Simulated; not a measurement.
Effective masses and thermopower of PbSe under load (space group I4/mmm)

Consider the following.

```xyz
2
Lattice="0.0000 3.0538 3.0094 3.0538 0.0000 3.0094 3.0538 3.0538 0.0000" Properties=species:S:1:pos:R:3 pbc="T T T"
Pb     0.0000     0.0000     0.0000
Se     3.0538     3.0538     3.0094
```

These are PBEsol with spin-orbit coupling, rigid bands (plane waves, PAW) values and carry that method's errors. Condition of this run: uniaxial stress zz = 2 GPa (compression positive) (the target of the relaxation; the stress computed in this run is 1.4 GPa along z and -0.4 GPa along x and y). Geometry: cell and atoms relaxed with PBEsol, then loaded as said.

```json
{
  "band_gap": "0.34 eV",
  "electron conductivity mass (300 K, dilute)": "0.27 (x), 0.27 (y), 0.30 (z) mₑ",
  "hole conductivity mass (300 K, dilute)": "0.34 (x), 0.34 (y), 0.18 (z) mₑ",
  "effective density of states N_c (300 K)": "3.5e19 cm⁻³",
  "effective density of states N_v (300 K)": "5.8e19 cm⁻³",
  "density_of_states_mass_electrons": "1.24 mₑ",
  "density_of_states_mass_holes": "1.75 mₑ",
  "Seebeck coefficient, n-type 1e19 cm⁻³, 300 K": "-299 μV/K",
  "best n-type power factor at 300 K for τ = 10 fs (best axis; densities from 1e16 to 1e21 cm⁻³ tried, whether or not they can be reached)": "14.7 μW/(cm·K²) at 1e20 cm⁻³",
  "Seebeck coefficient, p-type 1e19 cm⁻³, 300 K": "391 μV/K",
  "best p-type power factor at 300 K for τ = 10 fs (best axis; densities from 1e16 to 1e21 cm⁻³ tried, whether or not they can be reached)": "89 μW/(cm·K²) at 3e20 cm⁻³"
}
```

Rigid bands; masses and Seebeck coefficients take one relaxation time τ for all states and one kind of carrier; polarons and phonon drag are left out. With spin-orbit coupling this level can invert the band order at L, and then gap and masses differ in kind from the real crystal's.
